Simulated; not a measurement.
fcc Al (1 1 1) on corundum (0 0 1), one O vacancy in the substrate in the second O layer from each interface (film strained to the substrate, faces as cut)

A periodic stack without vacuum, fcc Al (1 1 1) on corundum (0 0 1), one O vacancy in the substrate in the second O layer from each interface (film strained to the substrate, faces as cut): substrate slab Al24O34, film Al24, surface cells [[-1, 1], [-1, -1]] and [[-3, 3], [-1, -1]], film strained by -2.9 and -2.9 %, faces Al/Al and Al/Al as cut (like faces can put a slab off its formula).

The start was prepared with a machine-learned potential, and the result is one local minimum, with the in-plane cell held and forces under 0.04 eV/Å; the film can end far from its bulk form.

Computed with PBE (plane waves to 420 eV, PAW). Scalar-relativistic, without spin–orbit coupling; the runs are not spin-polarised; PBE gaps are too small against experiment. Its k-point mesh 3×6×1, Fermi–Dirac width 0.05 eV.

```
Item                                                                                        Value
--------------------------------------------------------------------------------  ---------------
interface area                                                                            40.1 Å²
period                                                                                    25.52 Å
gaps between the outermost planes at the two interfaces                           2.61 and 2.62 Å
Al–Al contacts across the interfaces within 1.22 times the sum of covalent radii   4, mean 2.62 Å
```

```xyz
82
Lattice="8.3290 0.0001 -0.0203 0.0001 4.8085 0.0515 1.3265 2.2744 25.5472" Properties=species:S:1:pos:R:3 pbc="T T T"
Al     4.1736     2.2435     3.3066
Al     8.4289     4.9170     3.3945
Al     2.7763     4.7982     1.6610
Al     7.0145     2.4877     1.6209
Al     5.7239     4.8008     3.0929
Al     1.4098     2.4702     3.2142
Al     2.5698     5.0312     5.5229
Al     6.8941     2.4908     5.3091
O      1.4183     0.8719     2.3805
O      5.5250     3.1546     2.4357
O      4.2044     0.6913     2.4550
O      8.3672     3.3479     2.4251
O      8.4347     1.7526     4.5585
O      6.6530     4.1573     4.5960
O      2.6984     1.7909     4.5751
O      5.4603     1.5125     4.5651
O      1.3552     4.0285     4.6070
O      7.0710     0.8391     2.3260
O      2.8743     3.2005     2.4670
Al     2.7710     4.9267     8.1309
Al     6.9404     2.5376     8.0848
Al     5.6201     4.9815     5.9817
Al     1.3244     2.5800     5.8565
Al     4.1338     2.5191     7.5848
Al     8.3033     4.9388     7.5896
Al     5.4549     4.8838     9.7408
Al     1.4201     2.4787     9.8334
O      4.0335     0.8227     6.7091
O      8.1713     3.2892     6.7532
O      2.7602     3.4872     6.7086
O      6.9446     1.0933     6.7420
O      2.9023     1.7683     8.9171
O      7.0400     4.2348     8.9591
O      5.4705     1.7773     8.9241
O      1.2810     4.1399     8.9041
O      4.1297     3.9641     8.9279
O      8.3138     1.5703     8.9614
O      1.4635     0.9180     6.7851
O      5.6026     3.2789     6.7416
Al     5.3448     5.0728    12.6347
Al     1.3293     2.5879    12.4747
Al     4.1786     2.5667    10.3601
Al     8.5037     4.8358    10.1970
Al     2.6360     4.9491    12.3295
Al     6.8916     2.8174    12.3606
Al     4.0496     2.5771    14.0532
Al     8.2902     5.0733    14.0601
O      2.6368     3.3045    11.1116
O      5.6132     3.5406    11.1015
O      1.3896     1.0290    11.0826
O      1.3185     4.1851    13.3124
O      5.5415     1.9074    13.2438
O      3.9955     4.2205    13.3374
O      8.1911     1.8556    13.1896
O      2.6996     1.7112    13.2476
O      6.8613     4.3658    13.2191
O      4.4286     5.7103    11.1255
O      8.3743     3.2697    11.0931
Al     5.4917     4.9873    17.0149
Al     2.7094     4.9858    17.0075
Al     4.1043     2.5725    16.6736
Al     8.2638     4.9911    16.6776
Al     1.3293     2.5876    16.9941
Al     6.8783     2.5877    16.9855
Al     5.4828     3.3381    19.3664
Al     2.7275     3.3402    19.3735
Al     4.1035     5.7711    19.3986
Al     8.2721     3.3648    19.3748
Al     1.3179     5.7439    19.3988
Al     6.8957     5.7434    19.3895
Al     5.4876     6.5205    21.8812
Al     2.7414     6.5200    21.9010
Al     4.1128     4.0955    21.8292
Al     8.2818     6.4968    21.8499
Al     1.3252     4.1161    21.8801
Al     6.9035     4.1176    21.8529
Al     5.5104     4.8502    24.2298
Al     2.7302     4.8506    24.2508
Al     4.1249     2.4440    24.5378
Al     8.2824     4.8617    24.5465
Al     1.3474     2.4516    24.2312
Al     6.8955     2.4503    24.1954
```
